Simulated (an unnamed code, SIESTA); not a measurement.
**One structure in several programs: PbF₂ (Fm-3m, 3 atoms in the cell)**

Self-consistent single point.

```
PbF2
1.0
    0.00000     2.91920     2.91920
    2.91920     0.00000     2.91920
    2.91920     2.91920     0.00000
Pb F
1 2
Direct
  0.00000   0.00000   0.00000
  0.75000   0.75000   0.75000
  0.25000   0.25000   0.25000
```

Shared settings, as the unnamed code writes them: kpoints.mp_grid.grid = 10 10 10; magnetization.spin_orbit = true; scf.occupations.method = fixed. Potentials and cutoffs stand in the table.

| code | model | pressure without Pulay correction (GPa) | gap on the mesh (eV) | cutoff |
|---|---|---|---|---|
| SIESTA | GGA PBE with spin-orbit coupling, numerical atomic orbitals DZP, PseudoDojo PBE fully relativistic norm-conserving potentials (rewritten from UPF to PSML) | – | 4.075 | grid 350 Ry |
| unnamed code | PBE with spin-orbit coupling, default PAW files | 6.06 | 4.041 | default |

A dash marks a value that a program does not give, or that is left out as unsure.

Gaps are read on the mesh. With the Pulay correction for the finite plane-wave cutoff, the unnamed code's pressure is 6.54 GPa.

The spread over the programs that give each value: gap on the mesh within 0.034 eV.

SIESTA uses small atom-centred bases, whose incompleteness enters pressures, forces and empty levels differently from a plane-wave cutoff.

The starting cell comes from a database of computed structures (which also holds hypothetical and non-ambient phases and stackings), without a prior relaxation at this level. Its lattice was rescaled by a random factor within 2.5 % of one.

Left out of this page: FLEUR (with a known weakness of the program).

Keys are those of the unnamed code.
